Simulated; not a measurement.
Take CdSe in the zinc blende structure (space group F-43m, No. 216) as the base.

Levels (PAW, earlier PAW set): PBE (420 eV, no SOC); r2SCAN (500 eV, no SOC).

Levels that relaxed their own cell: PBE and r2SCAN.

Measured: band gap 1.77 eV (0 K or low temperature; as listed in arXiv:1206.3780); lattice parameter a 6.077 Å (room temperature; as listed in arXiv:1206.3780).

Question: Knowing the measured values, estimate what each level computes.

Answer: 
| level | band gap | lattice parameter a |
|---|---|---|
| PBE | 0.49 eV | 6.196 Å |
| r2SCAN | 1.03 eV | 6.134 Å |

Computed minus measured — band gap: PBE -1.28 eV, r2SCAN -0.74 eV (closest: r2SCAN); lattice parameter a: PBE +2.0 %, r2SCAN +0.9 % (closest: r2SCAN). Measured values not marked as corrected hold thermal and zero-point effects that the static-lattice runs lack. A measured gap can be an optical one, lowered by exciton binding. Levels without spin-orbit coupling miss its lowering of the gap, often about a third of the valence-band splitting.

Whether these cells are dynamically stable was not tested.
